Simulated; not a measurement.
Start of a relaxation of Sc-slab on MoS2 (a run towards one local minimum of the spacing) (MoS2 trigonal-prismatic (1H); facing atoms over hollows or bridges; layers strained to one cell):

```yaml
crystal:
  lattice:
    - [3.15398, 0.00000, 0.00000]
    - [-1.57699, 2.73143, 0.00000]
    - [0.00000, 0.00000, 31.67000]
  atoms:
    - { symbol: S, position: [0.66667, 0.33333, 0.28418] }
    - { symbol: Mo, position: [0.33333, 0.66667, 0.33344] }
    - { symbol: S, position: [0.66667, 0.33333, 0.38270] }
    - { symbol: Sc, position: [0.33333, 0.66667, 0.47427] }
    - { symbol: Sc, position: [0.00000, 0.00000, 0.55478] }
    - { symbol: Sc, position: [0.33333, 0.66667, 0.63530] }
    - { symbol: Sc, position: [0.00000, 0.00000, 0.71582] }
```

These are PBE+D3(BJ) (plane waves to 420 eV, PAW) values and carry that method's errors. Spin–orbit coupling is left out; the runs are not spin-polarised. Its k-point mesh 15×15×1, Fermi–Dirac width 0.05 eV. A dipole correction is on.

Held fixed: the whole cell; x and y of atoms 6, 7 are held; free forces relaxed under 0.012 eV/Å.

### Question
What does it relax into, and how much energy is released?

### Answer
The energy falls by 0.850 eV, and the end has space group P3m1, which the start had and the run cannot lower; the largest move of an atom within the cell is 0.621 Å (S3).

```yaml
crystal:
  lattice:
    - [3.15398, 0.00000, 0.00000]
    - [-1.57699, 2.73143, 0.00000]
    - [0.00000, 0.00000, 31.67000]
  atoms:
    - { symbol: S, position: [0.66667, 0.33333, 0.30011] }
    - { symbol: Mo, position: [0.33333, 0.66667, 0.34893] }
    - { symbol: S, position: [0.66667, 0.33333, 0.40232] }
    - { symbol: Sc, position: [0.33333, 0.66667, 0.45809] }
    - { symbol: Sc, position: [0.00000, 0.00000, 0.54158] }
    - { symbol: Sc, position: [0.33333, 0.66667, 0.62413] }
    - { symbol: Sc, position: [0.00000, 0.00000, 0.70534] }
```
